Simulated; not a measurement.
# CsCl-type LiCl (model structure): enthalpy of formation by level of theory

No measured value is used here.

```json
[
 {"level (code)": "LDA", "value (eV/atom)": "-1.753"},
 {"level (code)": "PBE", "value (eV/atom)": "-1.569"},
 {"level (code)": "PBEsol", "value (eV/atom)": "-1.616"},
 {"level (code)": "PBE-D3(BJ)", "value (eV/atom)": "-1.693"},
 {"level (code)": "PBE-D4", "value (eV/atom)": "-1.666"},
 {"level (code)": "rVV10", "value (eV/atom)": "-1.754"},
 {"level (code)": "r²SCAN", "value (eV/atom)": "-1.766"},
 {"level (code)": "HSE06", "value (eV/atom)": "-1.645"},
 {"level (code)": "PBE0", "value (eV/atom)": "-1.657"}
]
```

Energies are static (0 K), relative to bcc Li metal and Cl₂ gas. HSE06, PBE0: exact exchange on the Li metal reference is sensitive to the k mesh and can open a false gap there. Values are at the level's own equilibrium cell; PBE0 at the r²SCAN cell. The program's density-functional and Hartree–Fock values are scalar-relativistic unless marked +SOC, with PAW data made under PBE.

A model structure was made by putting elements into a prototype or built by hand; it is no filed structure, need not be a known phase, and can be a saddle point held by its symmetry.

The program is a quantum-chemistry and plane-wave code.
